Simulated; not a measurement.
## Energy of configuration A over configuration B: levels of theory

Subject: the energy of configuration A over configuration B. The value is E(A) − E(B).

A: a supercell of 216 sites of Si (diamond, Fd-3m) with two times B on a Si site (1 B at 1.85 Å and 3 Si at 2.12 Å); B on a Si site (5 Si at 2.04–2.24 Å); Si off the lattice sites (1 B at 2.04 Å and 6 Si at 2.52–2.54 Å); the closest two of these centres are 1.8 Å apart, the farthest 13.9 Å; an odd number of electrons; spin state with PBE: no moments.

B: a supercell of 216 sites of Si (diamond, Fd-3m) with two times B on a Si site (1 B at 1.58 Å and 3 Si at 2.07 Å); B off the lattice sites (2 B at 1.58 Å); the closest two of these centres are 1.6 Å apart, the farthest 3.2 Å; an odd number of electrons; spin state with PBE: no moments.

Method: PAW, neutral cells at 0 K with nuclei at rest, on structures from PBE. The program runs with its default PAW set. Each supercell is run at a single k-point, which leaves some error in the values. All moments start at zero, so spin-polarised states, which may lie lower with an odd number of electrons, weren't tried. Other levels take these structures. The lattices are those relaxed with PBE, so at other levels the solids can be strained, which adds to the spread. Larger cells are relaxed from a start prepared with the learned potential CHGNet till forces fall under 0.03 eV/Å, which some starts already meet. A dispersion term (D3(BJ), or D4 for r2SCAN) was computed beside these levels and is taken off wherever the name lacks it. The PAW files were made for PBE and serve at the other functionals too. Space groups of crystals are read within 0.01 Å. Cell A has symmetry Cm within 0.02 Å and got no random move, so less symmetric positions, which may lie lower, weren't tried. Cell B has symmetry R-3m within 0.02 Å and got no random move, so less symmetric positions, which may lie lower, weren't tried.

| Level | value (eV) |
|---|---|
| PBE | 2.77 |
| PBE+D3(BJ) | ___ |
| r2SCAN+D4 | 3.51 |

**Question.** What belongs in the gaps?

**Answer.** 
- PBE+D3(BJ), value (eV): 2.81

The levels shown span 0.74 eV, from PBE (2.77) to r2SCAN+D4 (3.51).
